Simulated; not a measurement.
# Response to strain in Rh

Start from Rh in the fcc (Cu type) structure (space group Fm-3m, No. 225; relaxed with 0.1 eV smearing).

```
CELL_PARAMETERS angstrom
      0.00000     1.91600     1.91600
      1.91600     0.00000     1.91600
      1.91600     1.91600     0.00000
ATOMIC_POSITIONS crystal
  Rh 0.00000 0.00000 0.00000
```

Cartesian axes are those of the cell as printed.

Strains are applied to the cell and any free atomic positions relax; under stress the whole cell relaxes.

Computed with plane-wave PAW DFT at the PBE level (unnamed code 420 eV), no spin-orbit coupling.

Notes on the quantities. energy relative to the base: free energy F.

| case | energy relative to the base | volume per atom | space group |
|---|---|---|---|
| base | 0 meV/atom | 14.07 Å³ | Fm-3m (No. 225) |
| isotropic strain −2.08 % | ? | 13.21 Å³ | Fm-3m (No. 225) |
| uniaxial strain ε_zz = +2.20 % | ? | 14.38 Å³ | I4/mmm (No. 139) |
| uniaxial stress, 0.5 GPa compression along z | 0.0 meV/atom | 14.06 Å³ | I4/mmm (No. 139) |

Question: Some entries are withheld; estimate them.

Answer: 
- isotropic strain −2.08 %, energy relative to the base: +48 meV/atom
- uniaxial strain ε_zz = +2.20 %, energy relative to the base: +8.2 meV/atom

Beyond what the load breaks, stability against distortions was not tested. All final runs are without spin polarisation. Rh lies near a magnetic instability that expansion can trigger; it was not tested.
